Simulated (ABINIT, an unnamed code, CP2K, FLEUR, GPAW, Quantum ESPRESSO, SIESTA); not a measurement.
**One structure in several programs: PNO (I2_12_12_1, 6 atoms in the cell)**

Self-consistent single point.

```xyz
6
Lattice="-2.2238 2.3886 3.5022 2.2238 -2.3886 3.5022 2.2238 2.3886 -3.5022" Properties=species:S:1:pos:R:3 pbc="T T T"
P      2.2238     1.1943     2.5274
P      0.0000     1.1943     4.4770
N      0.6317     0.0000     5.2533
N      1.5921     0.0000     1.7511
O      1.1119     1.7813     3.5022
O      1.1119     2.9958     0.0000
```

All programs got the same cell, k-point mesh and kind of occupations (some realise fixed ones as a very narrow smearing) (in the unnamed code's words: kpoints.mp_grid.grid = 5 5 5; scf.occupations.method = fixed); potentials, basis and cutoffs are each program's usual ones.

```tsv
code	model	pressure (GPa)	largest force (eV/Å)	gap on the mesh (eV)	k-points	cutoff
ABINIT	LDA (PW92), norm-conserving pseudopotentials (PseudoDojo nc-sr-04 LDA standard)	-1.41	0.140	5.160	27	84 Ry
FLEUR	LDA (Perdew-Zunger), all-electron FLAPW (FLEUR), scalar-relativistic valence	–	0.085	5.139	27	Kmax 4.7 1/bohr
SIESTA	LDA PW92, numerical atomic orbitals DZP, PseudoDojo LDA standard norm-conserving potentials (rewritten from UPF to PSML)	2.44	0.525	4.991	63	grid 350 Ry
unnamed code	LDA (PW92), PAW files made with PBE	-0.53	0.076	5.142	27	default
GPAW	LDA (Perdew-Wang 92), GPAW PAW datasets LDA (gpaw-data 1.0.1)	–	0.320	5.127	27	950 eV
CP2K	LDA (Pade form), GPW, DZVP-MOLOPT-SR-GTH basis, GTH-PADE potentials (GTH_POTENTIALS)	0.64	0.313	5.206	63	grid 450 Ry
Quantum ESPRESSO	LDA (PZ), GBRV 1.5 ultrasoft (LDA) pseudopotentials	0.68	0.144	5.135	27	40 Ry
```

Size of the force on each atom (eV/Å): Sizes of forces hide their directions.

| code | P1 | P2 | N3 | N4 | O5 | O6 |
|---|---|---|---|---|---|---|
| ABINIT | 0.140 | 0.140 | 0.098 | 0.098 | 0.052 | 0.052 |
| FLEUR | 0.077 | 0.077 | 0.083 | 0.083 | 0.085 | 0.085 |
| SIESTA | 0.118 | 0.118 | 0.525 | 0.525 | 0.506 | 0.506 |
| unnamed code | 0.076 | 0.076 | 0.036 | 0.036 | 0.071 | 0.071 |
| GPAW | 0.055 | 0.055 | 0.236 | 0.236 | 0.320 | 0.320 |
| CP2K | 0.258 | 0.258 | 0.056 | 0.056 | 0.313 | 0.313 |
| Quantum ESPRESSO | 0.076 | 0.076 | 0.081 | 0.081 | 0.144 | 0.144 |

A dash marks a value that a program does not give, or that is left out as unsure.

Gaps are read on the mesh.

The spread over the programs that give each value: pressure within 3.85 GPa; largest force within 0.449 eV/Å; gap on the mesh within 0.215 eV.

The starting cell comes from a database of computed structures (which also holds hypothetical and non-ambient phases and stackings), without a prior relaxation at this level.

Task: Why do the programs differ, and what cannot be compared?

Result: Differences of this kind can come from the potentials, where these differ, and from what each basis and cutoff leave unconverged. The zero of total energies and Fermi levels follows the potentials and each program's conventions, so they are not compared here. SIESTA and CP2K use small atom-centred bases, whose incompleteness enters pressures, forces and empty levels differently from a plane-wave cutoff. FLEUR treats all electrons, but the usual bases taken here (sphere radii, linearisation, local orbitals, empty states) were not tested for convergence, so the values are no reference for the others. The unnamed code's pressure is given at a fixed set of plane waves, as the other plane-wave codes print theirs; with its correction for the finite basis it is -0.05 GPa (the shift of 0.48 GPa shows how far the cutoff is from converged). The pressure of GPAW is left out: its cutoff lies under the one at which its stress was checked. The same LDA comes in different parametrisations, which differ slightly. The programs reduce the same mesh by symmetry to different extents, which changes the work and not the result. In the pressure, SIESTA (by 2.97), CP2K (by 1.17) and Quantum ESPRESSO (by 1.21) lie more than 1 GPa from the median of the plane-wave programs. In the gap, SIESTA (by 0.148) lies more than 0.12 eV from the median of the plane-wave programs.

The unnamed code is a program for electronic structure.

Keys are those of the unnamed code.
